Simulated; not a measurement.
The reference is Ga$_{2}$O$_{3}$ (space group C2/m, No. 12).

```xyz
10
Lattice="6.2276 -1.5417 0.0000 6.2276 1.5417 0.0000 -1.3923 0.0000 5.7103" Properties=species:S:1:pos:R:3 pbc="T T T"
Ga     0.0133     0.0000     4.5380
Ga    11.0496     0.0000     1.1723
Ga     7.7644     0.0000     1.7940
Ga     3.2986     0.0000     3.9164
O      1.8842     0.0000     0.6235
O      9.1787     0.0000     5.0868
O      1.3778     0.0000     3.2227
O      9.6851     0.0000     2.4876
O      5.8207     0.0000     1.4659
O      5.2422     0.0000     4.2444
```

Cartesian axes are those of the cell as printed.

The values are results of PBE (PAW, scalar-relativistic without spin-orbit coupling), not measurements.

The change: a pure shear with ε_yz = ε_zy = 0.0155, atoms relaxed at fixed cell.

### Question
Predict the stress tensor and what it implies for the stiffness.

### Answer
Stress of the strained cell less that of the base (GPa, compression positive):
```
   0.17   -0.48    0.03
  -0.48    0.19   -1.33
   0.03   -1.33    0.14
```

Then −Δσ/γ with γ = 2ε = 0.0310 gives secant stiffness values (nonlinear terms included at this strain): C44 ≈ 43 GPa.

Stability against distortions was not tested.
